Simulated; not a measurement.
Base system: ZrB2 (space group P6/mmm, No. 191; a = 3.155 Å, c = 3.506 Å; relaxed with 0.1 eV smearing). Axes: x lies along a and z along c of the hexagonal cell.

Computed with PBEsol/PAW, spin-orbit coupling left out.

Strains are applied to the cell and any free atomic positions relax; under biaxial strain the out-of-plane vector relaxes too.

One change was made to it. Results:

```csv
quantity,base,after
"pressure (mean of the normal stresses, compression positive)",0.0 GPa,10.3 GPa
shortest interatomic distance,1.822 Å,1.776 Å
```

Question: Name the change that was made.
A. biaxial strain −2.50 %, plane normal [001], relaxed out of plane
B. biaxial strain −0.50 %, plane normal [001], relaxed out of plane
C. biaxial strain +3.00 %, plane normal [001], relaxed out of plane

Answer: A, biaxial strain −2.50 %, plane normal [001], relaxed out of plane. For comparison, the pressure in the other runs: biaxial strain −0.50 %, plane normal [001], relaxed out of plane gives 1.9 GPa; biaxial strain +3.00 %, plane normal [001], relaxed out of plane gives -10.2 GPa.

Whether these cells are dynamically stable was not tested. The final runs are not spin-polarised.
